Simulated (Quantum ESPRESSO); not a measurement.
Output of a Quantum ESPRESSO run (abridged):

```
     Message from routine setup:
     using ibrav=0 with symmetry is DISCOURAGED, use correct ibrav instead
     G-vector sticks info
     --------------------
     sticks:   dense  smooth     PW     G-vecs:    dense   smooth      PW
     Sum        1761     883    257               135887    48011    7641

     bravais-lattice index     =            0
     lattice parameter (alat)  =      10.7778  a.u.
     unit-cell volume          =    1405.7829 (a.u.)^3
     number of atoms/cell      =           16
     number of atomic types    =            3
     number of electrons       =       132.00
     number of Kohn-Sham states=           79
     kinetic-energy cutoff     =      40.0000  Ry
     charge density cutoff     =     320.0000  Ry
     scf convergence threshold =      1.0E-09
     mixing beta               =       0.7000
     number of iterations used =            8  plain     mixing
     Exchange-correlation= SLA  PW   PSX  PSC
                           (   1   4  10   8   0   0   0)

     crystal axes: (cart. coord. in units of alat)
               a(1) = (   1.000000   0.000000   0.000000 )
               a(2) = (   0.000000   0.595572   0.000000 )
               a(3) = (   0.000000   0.000000   1.885333 )

     reciprocal axes: (cart. coord. in units 2 pi/alat)
               b(1) = (  1.000000  0.000000  0.000000 )
               b(2) = (  0.000000  1.679058  0.000000 )
               b(3) = (  0.000000  0.000000  0.530410 )

     ./y_pbesol_v1.4.uspp.F.UPF
     Pseudo is Ultrasoft + core correction, Zval = 11.0
     Using radial grid of  885 points,  6 beta functions with:
     Q(r) pseudized with  8 coefficients,  rinner =    1.200   1.200   1.200
                                                       1.200   1.200

     ./mo_pbesol_v1.uspp.F.UPF
     Pseudo is Ultrasoft + core correction, Zval = 14.0
     Using radial grid of  889 points,  6 beta functions with:
   [... lines left out ...]
         9        C      tau(   9) = (  0.6575700  0.2500000  0.7474100  )
        10        C      tau(  10) = (  0.3424300  0.7500000  0.2525900  )
        11        C      tau(  11) = (  0.8424300  0.7500000  0.2474100  )
        12        C      tau(  12) = (  0.1575700  0.2500000  0.7525900  )
        13        C      tau(  13) = (  0.2211100  0.2500000  0.4820100  )
        14        C      tau(  14) = (  0.7788900  0.7500000  0.5179900  )
        15        C      tau(  15) = (  0.2788900  0.7500000  0.9820100  )
        16        C      tau(  16) = (  0.7211100  0.2500000  0.0179900  )

     number of k points=    24  Gaussian smearing, width (Ry)=  0.0100
                       cart. coord. in units 2pi/alat
        k(    1) = (   0.1000000   0.1049411   0.0884017), wk =   0.1333333
        k(    2) = (   0.1000000   0.1049411  -0.2652051), wk =   0.0666667
        k(    3) = (   0.1000000   0.3148233   0.0884017), wk =   0.1333333
   [... 21 lines left out ...]

     Dense  grid:   135887 G-vectors     FFT dimensions: (  64,  40, 120)

     Smooth grid:    48011 G-vectors     FFT dimensions: (  48,  30,  90)

     Initial potential from superposition of free atoms

     starting charge     131.9793, renormalised to     132.0000
     Self-consistent Calculation

     iteration #  1     ecut=    40.00 Ry     beta= 0.70
     Davidson diagonalization with overlap

---- Real-time Memory Report at c_bands before calling an iterative solver
           483 MiB given to the printing process from OS
           287 MiB allocation reported by mallinfo(arena+hblkhd)
------------------
     ethr =  1.00E-02,  avg # of iterations =  2.0

     negative rho (up, down):  6.238E-04 0.000E+00

     total energy              =   -1017.49016317 Ry
     estimated scf accuracy    <       4.67795926 Ry

     iteration #  2     ecut=    40.00 Ry     beta= 0.70
     Davidson diagonalization with overlap

---- Real-time Memory Report at c_bands before calling an iterative solver
           698 MiB given to the printing process from OS
           329 MiB allocation reported by mallinfo(arena+hblkhd)
------------------
     ethr =  3.54E-03,  avg # of iterations =  4.7

     total energy              =   -1015.74714774 Ry
     estimated scf accuracy    <      30.05975722 Ry

   [... lines left out ...]
------------------
     ethr =  3.54E-03,  avg # of iterations =  4.0

     total energy              =   -1019.80519647 Ry
     estimated scf accuracy    <       2.58811453 Ry

   [... 9 blocks of this kind left out ...]

     iteration # 13     ecut=    40.00 Ry     beta= 0.70
     Davidson diagonalization with overlap

---- Real-time Memory Report at c_bands before calling an iterative solver
           725 MiB given to the printing process from OS
           342 MiB allocation reported by mallinfo(arena+hblkhd)
------------------
     ethr =  1.80E-10,  avg # of iterations =  4.5

     total energy              =   -1020.16669039 Ry
     estimated scf accuracy    <          2.1E-09 Ry

     iteration # 14     ecut=    40.00 Ry     beta= 0.70
     Davidson diagonalization with overlap

---- Real-time Memory Report at c_bands before calling an iterative solver
           726 MiB given to the printing process from OS
           342 MiB allocation reported by mallinfo(arena+hblkhd)
------------------
     ethr =  1.57E-12,  avg # of iterations =  7.0
     End of self-consistent calculation

          k = 0.1000 0.1049 0.0884 (  6019 PWs)   bands (ev):

   -46.2582 -46.2581 -46.2342 -46.2341 -26.3057 -26.2931 -26.2769 -26.2627
   -20.5868 -20.5814 -20.3975 -20.3962 -20.3786 -20.3769 -20.3511 -20.3506
   -20.3445 -20.3416 -20.2993 -20.2978  -6.7074  -6.6622  -6.6138  -6.5787
    -6.5206  -6.4182  -6.3539  -6.3062  -6.2612  -6.2329  -6.2107  -6.1784
     3.1496   3.9123   4.6091   4.6679   4.8738   5.4814   5.6264   5.6888
     9.1522   9.3530  10.1305  10.3440  10.5695  10.7512  10.8020  11.0018
    11.0447  11.1767  11.2292  11.3290  11.5092  11.7253  11.9019  12.0600
    12.4382  12.6279  13.0294  13.4133  13.5684  13.7447  14.2353  14.5370
    14.7476  14.9068  15.4462  16.0491  16.2060  16.3949  16.5571  16.6073
    16.8564  17.1131  17.2682  17.3395  17.6296  17.6938  18.0506

     occupation numbers
     1.0000   1.0000   1.0000   1.0000   1.0000   1.0000   1.0000   1.0000
     1.0000   1.0000   1.0000   1.0000   1.0000   1.0000   1.0000   1.0000
     1.0000   1.0000   1.0000   1.0000   1.0000   1.0000   1.0000   1.0000
     1.0000   1.0000   1.0000   1.0000   1.0000   1.0000   1.0000   1.0000
     1.0000   1.0000   1.0000   1.0000   1.0000   1.0000   1.0000   1.0000
     1.0000   1.0000   1.0000   1.0000   1.0000   1.0000   1.0000   1.0000
     1.0000   1.0000   1.0000   1.0000   1.0000   1.0000   1.0000   1.0000
     1.0000   1.0000   1.0000   1.0000   1.0000   1.0000   1.0000   1.0000
     0.9916   0.7683   0.0000   0.0000   0.0000   0.0000   0.0000   0.0000
     0.0000   0.0000   0.0000   0.0000   0.0000   0.0000   0.0000

          k = 0.1000 0.1049-0.2652 (  6010 PWs)   bands (ev):

   -46.2582 -46.2582 -46.2341 -46.2341 -26.3008 -26.3008 -26.2684 -26.2684
   -20.5841 -20.5841 -20.3967 -20.3967 -20.3778 -20.3778 -20.3515 -20.3515
   -20.3424 -20.3424 -20.2986 -20.2986  -6.6861  -6.6861  -6.6078  -6.6078
    -6.4549  -6.4549  -6.3324  -6.3324  -6.2501  -6.2501  -6.1910  -6.1910
     3.4296   3.4296   4.7530   4.7530   5.2137   5.2137   5.5954   5.5954
     9.3001   9.3001  10.1968  10.1968  10.7687  10.7687  10.9337  10.9337
   [... lines left out ...]
     the Fermi energy is    14.9774 ev
!    total energy              =   -1020.16669039 Ry
   [... lines left out ...]
     atom    4 type  1   force =     0.00002942   -0.00000000   -0.00221636
     atom    5 type  2   force =     0.00151752    0.00000000   -0.00543594
     atom    6 type  2   force =    -0.00151752   -0.00000000    0.00543594
     atom    7 type  2   force =    -0.00151752    0.00000000   -0.00543594
     atom    8 type  2   force =     0.00151752    0.00000000    0.00543594
     atom    9 type  3   force =    -0.00017003    0.00000000    0.00358355
     atom   10 type  3   force =     0.00017003    0.00000000   -0.00358355
     atom   11 type  3   force =     0.00017003   -0.00000000    0.00358355
     atom   12 type  3   force =    -0.00017003    0.00000000   -0.00358355
     atom   13 type  3   force =    -0.00157352    0.00000000    0.00366930
     atom   14 type  3   force =     0.00157352    0.00000000   -0.00366930
     atom   15 type  3   force =     0.00157352    0.00000000    0.00366930
     atom   16 type  3   force =    -0.00157352    0.00000000   -0.00366930

     Total force =     0.016196     Total SCF correction =     0.000106

          total   stress  (Ry/bohr**3)                   (kbar)     P=      -54.41
  -0.00039601   0.00000000   0.00000000          -58.26        0.00        0.00
   0.00000000  -0.00034870   0.00000000            0.00      -51.30        0.00
   0.00000000   0.00000000  -0.00036489            0.00        0.00      -53.68

   JOB DONE.
```

Question: Reconstruct the input of this run.

Answer: Other spellings and defaults could give the same log, and not every line can be read from it. The input that was run (DFT, PBEsol, plane waves, GBRV 1.5 ultrasoft (PBESOL) pseudopotentials):

```fortran
&control
  calculation = 'scf'
  prefix = 'YMoC2'
  outdir = './tmp/'
  pseudo_dir = './'
  verbosity = 'high'
  tprnfor = .true.
  tstress = .true.
/
&system
  ibrav = 0
  nat = 16
  ntyp = 3
  ecutwfc = 40
  ecutrho = 320
  occupations = 'smearing'
  smearing = 'gauss'
  degauss = 0.0099958
/
&electrons
  conv_thr = 1.0d-9
  mixing_beta = 0.7
/
ATOMIC_SPECIES
Y     88.9058  y_pbesol_v1.4.uspp.F.UPF
Mo    95.9500  mo_pbesol_v1.uspp.F.UPF
C     12.0110  c_pbesol_v1.2.uspp.F.UPF
CELL_PARAMETERS angstrom
   5.703390000     0.000000000     0.000000000
   0.000000000     3.396780000     0.000000000
   0.000000000     0.000000000    10.752790000
ATOMIC_POSITIONS angstrom
Y     3.347262557    0.849195000    3.894230426
Y     2.356127443    2.547585000    6.858559574
Y     5.207822443    2.547585000    9.270625426
Y     0.495567557    0.849195000    1.482164574
Mo    5.142119390    0.849195000    6.561352458
Mo    0.561270610    2.547585000    4.191437542
Mo    3.412965610    2.547585000    1.184957458
Mo    2.290424390    0.849195000    9.567832542
C     3.750378162    0.849195000    8.036742774
C     1.953011838    2.547585000    2.716047226
C     4.804706838    2.547585000    2.660347774
C     0.898683162    0.849195000    8.092442226
C     1.261076563    0.849195000    5.182952308
C     4.442313437    2.547585000    5.569837692
C     1.590618437    2.547585000   10.559347308
C     4.112771563    0.849195000    0.193442692
K_POINTS automatic
5 8 3  1 1 1
```

The starting cell comes from a database of computed structures (which also holds hypothetical and non-ambient phases and stackings), without a prior relaxation at this level. Spin polarisation is off. With a pressure of about -5 GPa the cell is away from its equilibrium volume at this level.
